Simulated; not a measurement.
A 82-atom cell of In vacancy + 3 H in bixbyite In2O3, charge 0, off equilibrium (a step of a relaxation). These are PBE, PAW (plane waves to 420 eV) values and carry that method's errors. 2×2×2 Γ-centred k-points, no spin polarisation. The relaxation began from host sites, with small random moves. Other starts of this defect can end lower.

```
82
Lattice="10.290 0.000 0.000 0.000 10.290 0.000 0.000 0.000 10.290" Properties=species:S:1:pos:R:3 pbc="T T T"
In     0.005     2.580     9.940
In     0.004     7.710     0.351
In     0.006     7.721     5.498
In     0.369     0.011     7.772
In     0.369     5.199     2.588
In     2.577     0.297     5.114
In     2.572     2.562     2.513
In     2.554     2.590     7.663
In     2.579     4.802    -0.003
In     2.629     5.474     5.137
In     2.573     7.712     2.579
In     2.573     7.716     7.708
In     2.567     9.944    -0.007
In     4.788    -0.003     2.574
In     4.795     5.145     7.708
In     5.150     2.568     0.342
In     5.149     2.580     5.492
In     5.149     7.712     4.802
In     5.148     7.725     9.938
In     5.498     0.005     7.712
In     5.484     5.145     2.570
In     7.726     0.351     0.003
In     7.696     2.543     2.620
In     7.772     2.578     7.692
In     7.738     4.843     5.177
In     7.722     5.492     0.007
In     7.715     7.724     2.567
In     7.714     7.724     7.713
In     7.677     9.920     5.184
In     9.909     0.042     2.544
In     9.995     5.161     7.697
O      1.121     1.590     6.296
O      1.081     3.580     1.217
O      1.144     6.736     3.936
O      1.136     8.697     9.071
O      1.233     1.188     3.540
O      1.208     4.009     8.691
O      1.204     6.287     6.735
O      1.211     9.149     1.584
O      1.584     1.217     9.155
O      1.649     3.928     4.001
O      1.585     6.359     1.129
O      1.589     9.081     6.271
O      3.557     1.217     1.140
O      3.553     3.938     6.288
O      3.548     6.358     9.160
O      3.554     9.089     4.008
O      3.932     1.129     6.741
O      3.928     4.005     1.586
O      3.941     6.279     3.562
O      3.941     9.153     8.694
O      4.003     1.585     3.935
O      4.013     3.551     9.072
O      4.011     6.736     6.364
O      4.019     8.698     1.211
O      6.271     1.591     9.083
O      6.278     3.562     3.940
O      6.273     6.736     1.204
O      6.272     8.705     6.355
O      6.355     1.126     1.588
O      6.355     4.019     6.737
O      6.355     6.289     8.701
O      6.361     9.158     3.561
O      6.737     1.204     6.286
O      6.740     3.942     1.134
O      6.734     6.346     4.009
O      6.744     9.081     9.155
O      8.714     1.262     4.036
O      8.704     3.927     9.156
O      8.698     6.350     6.272
O      8.705     9.085     1.130
O      9.088     1.133     8.697
O      9.091     4.061     3.584
O      9.079     6.272     1.594
O      9.081     9.156     6.744
O      9.184     1.637     1.233
O      9.110     3.594     6.363
O      9.157     6.743     9.078
O      9.155     8.696     3.927
H      0.571     2.063     5.667
H     -0.672     3.084     5.665
H      0.844     3.344     4.321
```

Task: Which atoms (counted from 1) feel the largest forces, and how much energy is released by the end of this relaxation?

Result: 
| atom | Fx | Fy | Fz | size (eV/Å) |
|---|---|---|---|---|
| H82 | 1.61 | 1.19 | -1.00 | 2.24 |
| In29 | 1.18 | 0.96 | -1.32 | 2.02 |
| In25 | -0.51 | -0.31 | -1.90 | 1.99 |
| O41 | -1.43 | -0.90 | 0.66 | 1.81 |
| In30 | 0.50 | 0.87 | 1.47 | 1.78 |
| In24 | -1.38 | -0.79 | 0.79 | 1.78 |
Relaxation lowers the energy by 1.47 eV.
